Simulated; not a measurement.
Smallest direct gap on the k points sampled of Zn3InGaO6 (R3m, No. 160, 11 atoms in the cell; start mp-1215740) at several levels of theory

No measured value is used here.

| level (code) | value (eV) |
|---|---|
| LDA | 1.03 |
| PBEsol | 1.00 |
| r²SCAN+SOC | 1.52 |
| dielectric-dependent PBEsol hybrid | 3.00 |
| HSE06+SOC | [?] |

Some entries are withheld; supply them.


- HSE06+SOC, value (eV): 2.77

Computed values are for a static lattice. Spin–orbit coupling is included only where a level's name says +SOC; with heavier elements it mostly lowers gaps and can invert bands.  The dielectric-dependent PBEsol hybrid took an exact-exchange fraction of 0.212 (1/ε∞ as computed). Values are at the PBEsol cell. Cutoffs and k meshes differ between the levels. The program's density-functional and Hartree–Fock values are scalar-relativistic unless marked +SOC, with PAW data made under PBE.

A start named mp-… is a Materials Project structure, which need not be a measured phase.
